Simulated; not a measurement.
## Short convergence ladders for a (001) slab of MoS2 (cut from a parent of space group no. 194; 6 atoms in the cell)

```
MoS2
1.0
    3.14420     0.00000     0.00000
   -1.57210     2.72296     0.00000
    0.00000     0.00000    23.27670
Mo S
2 4
Direct
  0.66667   0.33333   0.63145
  0.33333   0.66667   0.36855
  0.66667   0.33333   0.43638
  0.33333   0.66667   0.69927
  0.33333   0.66667   0.56362
  0.66667   0.33333   0.30073
```

Base method: PBE (plane waves, PAW).

Base settings: basis.ecutwfc = 30.9 Ry; kpoints.mp_grid.grid = 8 8 1; hamiltonian.xc = pbe; hamiltonian.pseudopotentials = {kind: paw} (the program's default PAW files); scf.occupations.method = fermi_dirac; scf.occupations.width = 0.0007 Ry.

The count of work is k-points × plane waves × bands × iterations; it is no time. 

**The vacuum**

The mesh stays at the base's, so the ladder's end is converged at best in this setting alone.

Only quantities that move along the ladder and can be compared are tabulated.

| vacuum between outermost atoms (Å) | free energy less the last step's (meV/atom) | largest difference of a force vector from the last step's (eV/Å) | count of work / last |
|---|---|---|---|
| 3.0 | 13.68 | 0.155 | 0.31 |
| 4.0 | 1.02 | 0.009 | 0.34 |
| 5.0 | -0.06 | 0.002 | 0.36 |
| 6.0 | -0.04 | 0.001 | 0.44 |
| 7.0 | 0.00 | 0.000 | 0.47 |
| 8.0 | 0.00 | 0.000 | 0.49 |
| 10.0 | 0.00 | 0.000 | 0.55 |
| 12.0 | 0.00 | 0.000 | 0.60 |
| 14.0 | 0.00 | 0.000 | 0.59 |
| 17.0 | 0.00 | 0.000 | 0.67 |
| 20.0 | 0.00 | 0.000 | 0.74 |
| 25.0 | 0.00 | 0.001 | 0.87 |
| 30.0 | 0.00 | 0.000 | 1.0 |

Smallest vacuum between outermost atoms (Å) that holds the forces within 0.005 eV/Å of the last step, with all finer ones: 5.0, at 0.36 of the last step's count of work; the step before is off by 0.009 eV/Å.

Smallest vacuum between outermost atoms (Å) that holds the free energy within 2 meV/atom of the last step, with all finer ones: 4.0, at 0.34 of the last step's count of work; the step before is off by 14 meV/atom.

**The k-point mesh**

Only quantities that move along the ladder and can be compared are tabulated.

| kpoints.mp_grid.grid | free energy less the last step's (meV/atom) | largest difference of a force vector from the last step's (eV/Å) | count of work / last |
|---|---|---|---|
| 2 2 1 | 268.98 | 0.493 | 0.036 |
| 3 3 1 | -3.11 | 0.221 | 0.054 |
| 4 4 1 | -19.19 | 0.046 | 0.071 |
| 5 5 1 | 0.20 | 0.009 | 0.089 |
| 6 6 1 | 0.19 | 0.004 | 0.12 |
| 8 8 1 | 0.07 | 0.000 | 0.16 |
| 9 9 1 | 0.02 | 0.000 | 0.19 |
| 10 10 1 | -0.01 | 0.000 | 0.22 |
| 12 12 1 | 0.00 | 0.000 | 0.34 |
| 14 14 1 | 0.00 | 0.000 | 0.43 |
| 16 16 1 | 0.00 | 0.000 | 0.48 |
| 19 19 1 | 0.00 | 0.000 | 0.63 |
| 23 23 1 | 0.00 | 0.000 | 1.0 |

Coarsest kpoints.mp_grid.grid that holds the free energy within 5 meV/atom of the last step, with all finer ones: 5 5 1, at 0.089 of the last step's count of work; the step before is off by 19 meV/atom.

Coarsest kpoints.mp_grid.grid that holds the forces within 0.01 eV/Å of the last step, with all finer ones: 5 5 1, at 0.089 of the last step's count of work; the step before is off by 0.046 eV/Å.

**The plane-wave cutoff**

The mesh stays at the base's, so the ladder's end is converged at best in this setting alone.

Only quantities that move along the ladder and can be compared are tabulated.

| basis.ecutwfc | free energy less the last step's (meV/atom) | largest difference of a force vector from the last step's (eV/Å) | count of work / last |
|---|---|---|---|
| 15.4 Ry | 1011.84 | 0.085 | 0.14 |
| 18.4 Ry | 239.68 | 0.085 | 0.17 |
| 21.7 Ry | 35.11 | 0.027 | 0.24 |
| 26.1 Ry | 2.19 | 0.002 | 0.27 |
| 30.9 Ry | 0.66 | 0.001 | 0.35 |
| 37.1 Ry | 0.19 | 0.001 | 0.46 |
| 46.3 Ry | 0.04 | 0.000 | 0.73 |
| 61.7 Ry | 0.00 | 0.000 | 1.0 |

Coarsest basis.ecutwfc that holds the forces within 0.005 eV/Å of the last step, with all finer ones: 26.1 Ry, at 0.27 of the last step's count of work; the step before is off by 0.027 eV/Å.

Coarsest basis.ecutwfc that holds the free energy within 0.5 meV/atom of the last step, with all finer ones: 37.1 Ry; the step before is off by 0.66 meV/atom.

On the base run: the starting cell has typed, rounded lattice constants, without a prior relaxation at this level. The slab is cut from that crystal, and its faces are unrelaxed. Its lattice was rescaled by up to half a per cent. Spin polarisation is off.

Left out of this page: 1 run of the series outside the window shown, repeating another row's setting, or not comparable.

Keys are those of the program.
